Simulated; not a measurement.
Structure of amorphous Si24O55 on polar orthorhombic ZrO2 (001) (periodic cell): The first 112 atoms are the crystal; the cell repeats, so the film has two interfaces. The lateral cell is the crystal's; the film's thickness and make-up were set by hand, and it can trade atoms with the crystal's faces.

The film was packed at random, melted and quenched on the CHGNet potential while the crystal's atoms were held, annealed with the faces free, and all was then relaxed with DFT. O atoms were pushed apart under 1.9 Å during the dynamics, to hinder bonds among them. The hot cell started wider than the set density and was brought back towards it in steps. It is the lowest in DFT energy of 8 quenches. It is a model cell: composition and starting density were chosen by hand, and crystal and film together are one O short of ZrO2 plus SiO2. No dispersion term was used.

```xyz
191
Lattice="10.6476 0.0000 0.0000 0.0000 10.1959 0.0000 0.0000 0.0000 25.2530" Properties=species:S:1:pos:R:3 pbc="T T T"
O      1.2953     2.7353     1.3631
O      3.9997     2.2513     1.6402
O      1.3199     7.6845     1.5294
O      4.0563     7.3813     1.4511
O      6.6454     2.8200     1.5374
O      9.2703     2.3154     1.5508
O      6.7104     7.7461     1.5995
O      9.3756     7.4307     1.8871
O      3.2810     4.6048     2.5173
O      0.6093     0.3896     2.2892
O      3.2826     9.7297     2.3017
O      0.7841     5.3302     2.5587
O      9.0197     4.8227     1.9322
O      6.0634     0.2957     2.0702
O      8.6649     9.7343     2.4668
O      6.0467     5.4717     2.7095
O      1.3000     2.6789     4.1342
O      3.9281     2.2650     4.1659
O      1.3017     7.7877     4.2103
O      3.9666     7.3924     4.1063
O      6.5971     2.6990     4.1446
O      9.2598     2.2756     4.1486
O      6.6185     7.8581     4.1554
O      9.2623     7.3941     4.3491
O      4.7039     4.6037     4.9442
O      1.9894     0.3054     4.7872
O      4.6595     9.7748     4.7504
O      2.0344     5.4818     4.9891
O      9.9919     4.6429     4.7601
O      7.3203     0.3504     4.7842
O     10.0197     9.7759     4.9072
O      7.4150     5.4495     4.9052
O      1.4528     2.6756     6.7252
O      4.1071     2.2979     6.7356
O      1.4753     7.8216     6.8019
O      4.1555     7.4131     6.6529
O      6.7834     2.7297     6.7367
O      9.4564     2.2914     6.7287
O      6.8166     7.7935     6.7072
O      9.5030     7.4419     6.9017
O      3.3709     4.6606     7.3781
O      0.7349     0.3103     7.3695
O      3.4112     9.7710     7.3924
O      0.7093     5.4218     7.4533
O      8.7706     4.7090     7.3078
O      6.0592     0.3267     7.2669
O      8.7447     9.7969     7.4432
O      6.0561     5.4765     7.3392
O      1.3959     2.7758     9.2866
O      3.9806     2.2355     9.2754
O      1.3367     7.8184     9.4108
O      4.0302     7.3933     9.1684
O      6.5451     2.7464     9.3048
O      9.1419     2.4124     9.2489
O      6.6346     7.8572     9.2298
O      9.2926     7.3881     9.5322
O      4.6068     4.6657     9.8128
O      1.9734     0.2781     9.9693
O      4.7167     9.7938    10.0316
O      1.9832     5.4258     9.9446
O     10.0109     4.6395     9.9665
O      7.2242     0.3092     9.7549
O      9.9909     9.7928    10.1964
O      7.2660     5.2942     9.7216
O      1.8306     2.5091    12.0521
O      4.3029     2.3354    11.8619
O      0.6082     7.2398    12.2732
O      3.9995     6.8816    11.6551
O      7.0755     2.2801    11.8289
O      9.5649     1.9714    12.0829
O      7.1290     7.3445    11.6487
O      0.2927     9.7807    13.0570
Zr     3.0207     3.6760     0.3109
Zr     0.0559     1.2524     0.2392
Zr     2.7706     8.8282     0.2451
Zr    10.5409     6.0557     0.9048
Zr     8.1084     3.6270     0.2578
Zr     5.2228     1.3250     0.1653
Zr     8.3646     8.6408     0.5170
Zr     5.6033     6.4735     0.0827
Zr     5.1386     3.7102     2.8952
Zr     2.4862     1.3003     2.8584
Zr     5.1492     8.7595     2.7619
Zr     2.5616     6.4416     2.8778
Zr    10.4834     3.5195     2.9198
Zr     7.7311     1.3147     2.8444
Zr    10.5267     8.8590     3.0571
Zr     7.7711     6.4358     3.0128
Zr     2.8811     3.6913     5.4400
Zr     0.2344     1.3274     5.4735
Zr     2.8904     8.7746     5.4341
Zr     0.2031     6.3726     5.5259
Zr     8.2249     3.6791     5.4831
Zr     5.5009     1.3145     5.4230
Zr     8.1936     8.8397     5.4933
Zr     5.5542     6.3907     5.3896
Zr     5.2008     3.7221     7.9363
Zr     2.4859     1.3027     8.0387
Zr     5.2541     8.7919     7.9046
Zr     2.5254     6.3955     7.9704
Zr    10.5090     3.6164     8.1005
Zr     7.8591     1.3662     8.0072
Zr    10.5281     8.8421     8.1353
Zr     7.9084     6.4160     8.0022
Zr     2.8507     3.6330    10.3997
Zr     0.4862     0.7972    11.4913
Zr     3.0245     8.7881    10.4652
Zr     0.2330     6.3807    10.5085
Zr     8.2123     3.6889    10.5996
Zr     5.5502     1.4399    10.5238
Zr     8.1127     8.9769    10.6475
Zr     5.5689     6.4006    10.3115
Si     7.4257     3.3633    18.5038
Si     4.6883     2.3504    15.5376
Si     2.7685     4.6052    16.6629
Si     4.2416     5.8576    12.9087
Si     7.3546     6.0979    12.6945
Si     9.8604     4.8548    19.0008
Si     8.1024     2.8319    15.5916
Si     8.1498     1.4084    12.7735
Si     4.6813     9.7902    16.9689
Si    10.5890     4.3516    15.9569
Si     3.5049     4.2861    21.5839
Si     6.9307    10.0588    21.2944
Si     6.2727     9.0797    18.5753
Si     9.6603     6.3185    23.4791
Si     3.1859     2.7855    12.9914
Si     8.1044     1.8153    23.1258
Si     1.2851     8.4662    13.1698
Si     6.9012     7.4299    22.8904
Si     2.0648     4.4736    19.7496
Si     6.1432     2.6100    21.1962
Si     3.1415     7.3904    15.4191
Si     7.5895     6.3241    18.2319
Si     1.9392     6.0334    23.6232
Si     8.3090     5.8182    15.3275
O      8.1890     0.4099    22.2526
O      4.9889     3.6512    21.6890
O      8.9216     6.1871    19.1942
O      8.9148     3.5277    19.2032
O      4.1852     1.0780    16.6065
O      6.8336     4.8722    18.2294
O      0.5005     4.8844    19.9858
O      2.3908     4.2121    18.2046
O      4.5318     9.7104    25.0714
O      9.9088     5.5587    15.0622
O      3.8465     2.3234    24.3866
O      7.9514     1.7483    14.3572
O      7.5621     4.3544    15.2434
O      3.9267     8.6600    16.0360
O      4.1051     3.8140    16.2564
O      2.8444     6.2590    16.5550
O      8.4270     5.0028    12.1941
O      5.7735     1.0276    21.5301
O      9.6090     5.0054    24.5050
O      6.6418     7.5036    18.7844
O      4.0934     6.6021    14.3150
O      1.7813     7.9176    14.6292
O      2.6456     7.4397    24.0014
O      7.6757     6.7342    14.1383
O      1.6066     5.2944    25.0909
O      9.7554     2.9717    15.7172
O      3.1901     5.4901    20.4709
O      8.3511     6.6357    22.5580
O      8.0357     6.6419    16.6953
O      5.8160     5.3989    12.5637
O      6.5542     8.5459    21.7587
O      7.1951     5.3400     0.1093
O      3.2949     4.4931    12.7202
O     10.4116     4.8615    17.4855
O      2.9370     4.8492    23.0312
O      4.6276     9.3667    18.6042
O      5.6548     6.4727    23.2698
O      9.2516     0.0230    25.1388
O      3.2832     2.1579    14.4264
O      7.5179     2.9454    22.0618
O      7.1657     9.9275    19.6760
O      9.8040     7.4954    24.6437
O      4.5820     4.8072     0.2882
O      2.5768     9.0939    12.3499
O      6.3635     9.5632    16.9858
O      7.9420    10.0290    12.3758
O      1.5837     0.1454    24.9718
O      0.5166     6.2198    22.7854
O      6.4201     2.6902    19.5941
O      6.9961     1.8757    24.3838
O      7.0658     8.2291    24.3201
O      9.4200     2.3664    23.9627
O      1.5207     4.1722    15.6628
O      2.4468     3.2445    20.8246
O      7.5499     2.4859    17.1179
```

Computed with PBE, scalar-relativistic without spin-orbit coupling (plane waves to 420 eV, PAW). Sampling: a 2×2×1 Γ-centred mesh; Fermi-Dirac width 0.05 eV; no spin polarisation. On the 2D mesh stress components reach 0.8 GPa and force components 0.06 eV/Å. The crystal spans z = 0.1 to 13.1 Å (c = 25.3 Å).

Cooling (nominally 440 K/ps over its main leg) ran many orders faster than in experiment, which tends to leave more defects and strain. One small periodic cell is one sample of the glass; other quenches scatter about these values.

log10 of the states by slice (weights in the atoms' Voronoi cells, binned by the atoms' height, so slices without atoms are blank; states per eV and 1 Å slice, plus 0.01; Gaussian width 0.15 eV), x = z in Å, y = E - EF in eV:

```
|9796897978976333303334557|
|9796897978976332202223557|
|9796897978976332101113457|
|9796897978987332100012457|
|9796897978986321000002356|
|8796897978976221000002346|
|8686786877865210000002346|
|7675676766754100000001345|
|6574553544432000000000234|
|4341220100011035300000002|
|0000000000023057602100000|
|0000000000011046401000000|
|0000000000000001000000000|
|0000000000000000000000000|
|0000000000000000000000000|
|0000000000000000000000000|
|0000000000000000000000000|
|0000000000000000000000000|
|0000000000000000000000000|
|0000000000000000000000000|
|3120100000000001302000013|
|6450411201012044716312246|
|7571734615344166857654467|
|7782956838677377867775578|
|7893968949788477867787689|
|7894968949788588868877789|
|8994969949789588868868789|
|8994969959788688868868779|
|8994979959788688868868879|
|8984978959788688858868879|
|8984978959788788858868879|
|8884978959788687747868879|
|8884978959788677747768878|
|8894978859788677757768778|
```
Scale: ten equal steps from -2.000 (start of '0') to 1.339 (end of '9'), in the order '0123456789'; x runs from 0.505 to 24.7, y from -6.00 (bottom) to 2.25 (top).

The filled level just under EF is a defect's, in the film near a Si atom with only three O neighbours. It holds the two electrons left over by the missing O and puts EF high in the gap, so EF here is not that of a defect-free interface.
